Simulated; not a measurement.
# BaBrF: hypothetical crystals from restacked slices

The reference is BaBrF in the PbFCl type structure (space group P4/nmm, No. 129; a = 4.4929 Å, c = 7.4951 Å; a model cell).

The "layers" here are not the natural layers of this structure, which are stacked along c. They are flat slices of one Ba, one Br and one F, stacked along a, so that restacking them breaks the strongly bonded Ba–F sheets. Shifts in brackets are in units of the slice's own vectors (a, then c). Each cell is fully relaxed, which rebuilds the bonding: the gap shifts are those of other, hypothetical crystals, not of stacking faults between weakly bound layers.

Levels (PAW): PBE-D3(BJ) (420 eV, no spin-orbit coupling); PBEsol-D3(BJ) (420 eV, no spin-orbit coupling).

The base cell above is that of PBE-D3(BJ); each level relaxes its own structures.

```tsv
case	shift of the gap caused by the change, PBE-D3(BJ)	shift of the gap caused by the change, PBEsol-D3(BJ)
one layer a cell, next layer shifted by [1/2, 1/2], start Imm2	-0.65 eV	[?]
one layer a cell, next layer shifted by [1/2, 0], start P4mm	-2.50 eV	-2.54 eV
one layer a cell, next layer shifted by [0, 1/2], start Amm2	-0.54 eV	[?]
two layers a cell, second turned by 180° and not shifted, start Pmma	-0.54 eV	-0.41 eV
two layers a cell, second turned by 180° and shifted by [0, 1/2], start Pmma	-0.54 eV	-0.41 eV
```

Question: Some entries are withheld; estimate them.

Answer: 
- one layer a cell, next layer shifted by [1/2, 1/2], start Imm2, shift of the gap caused by the change, PBEsol-D3(BJ): -0.54 eV
- one layer a cell, next layer shifted by [0, 1/2], start Amm2, shift of the gap caused by the change, PBEsol-D3(BJ): -0.45 eV

The two levels differ by at most about 0.13 eV. Near ties aside, they put the cases in the same order.

At PBE-D3(BJ), the two cells with a turned second layer relax to practically the same crystal, so their equal gap shifts are one result, not two.

Whether these cells are dynamically stable was not tested.
